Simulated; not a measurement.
K₂S (Fm-3m), PBEsol, rigid bands: band gap 2.35 eV, N_c = 5.68e18 cm⁻³ and N_v = 4.05e21 cm⁻³ at 300 K, conductivity masses of 0.363 mₑ (electrons) and 12.0 mₑ (holes). Take k_BT = 0.02585 eV.

Question: What built-in voltage has an abrupt junction with N_A = 1e17 and N_D = 1e18 cm⁻³, all dopants ionised?

Answer: V_bi = E_g/e − (k_BT/e) ln(N_c N_v/(N_A N_D)) = 2.35 − 0.02585 × 12.35 = 2.03 V. It follows the computed gap one for one.

Question: A film of it is 3 nm thick. Estimate the confinement energies in an infinite well.

Answer: ħ²π²/(2m t²) = 0.376 eV·nm²/(m/mₑ × t²) gives 115 meV for electrons and 3.48 meV for holes, so the gap would widen to about 2.47 eV. Finite barriers and nonparabolic bands lower this, and with several valleys or bands the heaviest mass along the normal sets the lowest level, not this average.

Question: What thermal injection velocity √(2k_BT/πm) limits a ballistic channel?

Answer: 8.93e6 cm/s for electrons and 1.55e6 cm/s for holes, a ratio of √(m_h/m_e) = 5.75, for dilute carriers.

Rigid, parabolic bands with the computed gap; masses take one relaxation time for all states. Spin-orbit coupling is left out; where it splits the top of the valence band, N_v and the p-type Seebeck coefficient come out somewhat high without it.

Formula and space group known from diffraction (Crystallography Open Database), not checked to be the room-temperature form: K2S (Fm-3m).
